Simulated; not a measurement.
Band offsets of GaAs against AlP

Offsets in eV, GaAs less AlP, by the potential line-up in superlattices of n layers of AlP and m of GaAs; unequal periods and cells without a usable line-up are left out; lattices are PBE's; HSE06 edges stand on the PBE line-up; where a layer carries a field, the mean of both interfaces. Materials are held in the type named, stable or not.

Values marked by level come from PBE (plane waves to 420 eV, PAW); HSE06 (plane waves to 420 eV, PAW). Geometries and values that name no level are of the first. No spin–orbit coupling; PBE gaps are too small against experiment. HSE06 ran on meshes of its own (6×6×3, 5×3×3, 3×3×5); its edges and gaps are taken over the mesh and over extra points off it, mostly where PBE has its edges.

| type and plane | in-plane lattice | n/m | interfaces | ΔEv PBE | ΔEc PBE | ΔEv HSE06 | ΔEc HSE06 |
|---|---|---|---|---|---|---|---|
| (1) wurtzite (0001) | AlP | 6/6 | plain | +1.12 | – | +1.20 | -0.34 |
| (2) wurtzite (0001) | GaAs | 6/6 | plain | +0.68 | – | +0.76 | -0.40 |
| (3) wurtzite (10-10) | AlP | 4/4 | plain | … | – | … | … |
| (4) wurtzite (11-20) | AlP | 7/7 | plain | +0.97 | – | +1.08 | -0.75 |

Task: Some entries are withheld; supply them.

Result: 
- (3) wurtzite (10-10), ΔEv PBE: +1.07
- (3) wurtzite (10-10), ΔEv HSE06: +1.14
- (3) wurtzite (10-10), ΔEc HSE06: -0.72
